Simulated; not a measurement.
BAs under a change: x(Ga) = 0.667, 6 atoms, I-4m2

Consider BAs in the zinc blende structure (space group F-43m, No. 216; a = 4.7679 Å).

The other end (x = 1) is GaB in the zinc blende structure (space group F-43m, No. 216; a hypothetical phase, not in the database extracts checked): 14.55 Å³/atom, gap zero; this end may not be an ambient phase.

The change: a fraction x = 0.667 of the As sites is given to Ga, ordered in a cell of 6 atoms (starting symmetry I-4m2) and fully relaxed.

The values are results of PBEsol/PAW, no SOC, not measurements. k-mesh 19×19×19 (Γ-centred); smearing 0.05 eV (Fermi–Dirac), for the changed cell.

* **Volume per atom**: 13.88 Å³ (base 13.55 Å³)
* **Density**: 4.92 g/cm³ (base 5.25 g/cm³)
* **Shortest interatomic distance**: 1.987 Å (base 2.065 Å)
* **Band gap**: zero (base 1.08 eV)
* **Mixing energy**: -0.07 eV/atom (to 0.01 eV only: unlike meshes or grids) (against an end that may be hypothetical)
* **Deviation of the volume from the linear (Vegard-type) interpolation**: -2.4 %
* **Mean first-shell distances**: As–B 1.987 Å (end compound 2.065 Å), Ga–B 2.172 Å (end compound 2.114 Å)

These are small ordered cells, not random alloys; other orderings at the same x differ. Stability against distortions was not tested. The final runs are not spin-polarised. On relaxation the tetragonal cell stretched strongly along c (a from 3.43 to 3.14 Å, c from 14.53 to 16.88 Å), while every atom kept four nearest neighbours; the mixing energy and the volume deviation include this distortion.
